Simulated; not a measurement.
Starting structure for N on the 1x1 (0001) surface of hcp Ru, one in a 2x2 cell, started at the site 'bridge Ru-Ru (span 2.7 Å)'.

```
CELL_PARAMETERS angstrom
      5.44280     0.00000     0.00000
     -2.72140     4.71360     0.00000
      0.00000     0.00000    25.50000
ATOMIC_POSITIONS crystal
  Ru 0.33333 0.16667 0.37633
  Ru 0.33333 0.66667 0.37633
  Ru 0.83333 0.16667 0.37633
  Ru 0.83333 0.66667 0.37633
  Ru 0.16667 0.33333 0.45766
  Ru 0.16667 0.83333 0.45766
  Ru 0.66667 0.33333 0.45766
  Ru 0.66667 0.83333 0.45766
  Ru 0.33333 0.16667 0.54234
  Ru 0.33333 0.66667 0.54234
  Ru 0.83333 0.16667 0.54234
  Ru 0.83333 0.66667 0.54234
  Ru 0.16667 0.33333 0.62367
  Ru 0.16667 0.83333 0.62367
  Ru 0.66667 0.33333 0.62367
  Ru 0.66667 0.83333 0.62367
  N  0.16667 0.08333 0.69269
```

Computed with PBE (plane waves to 420 eV, PAW).

Set-up: 17 atoms, 6.3 Å thick at the start under the adsorbate (thin: gaps and levels are the slab's own); mesh 6x6x1; 0.1 eV smearing; dipole correction on; 8 atoms held, the rest relaxed; start symmetry kept, larger cells not searched; no spin, no spin-orbit, no U, no dispersion correction. Held atoms (counted from 1): 1, 2, 3, 4, 5, 6, 7, 8.

### Question
Which atoms move most when this structure relaxes, how far, and what energy is gained?

### Answer
the energy falls by 2.51 eV. At the end it is bonded to 3 Ru. In PBE it is, or lies within 0.03 eV of, the lowest of the starts that converged. Moves over a fifth of the largest (Å, atoms counted from 1):

```json
[
 {"atom": "N17", "Δx": "0.68", "Δy": "0.39", "Δz": "-0.66"}
]
```

Path of the relaxation:

| step | E − E_final (eV) | largest force component (eV/Å) |
|---|---|---|
| 1 | 2.512 | 4.803 |
| 2 | 1.334 | 3.428 |
| 4 | 0.614 | 0.580 |
| 5 | 0.376 | 0.869 |
| 6 | 0.109 | 0.629 |
| 7 | 0.007 | 0.207 |
| 9 | 0.000 | 0.012 |
| 10 | 0.000 | 0.012 |
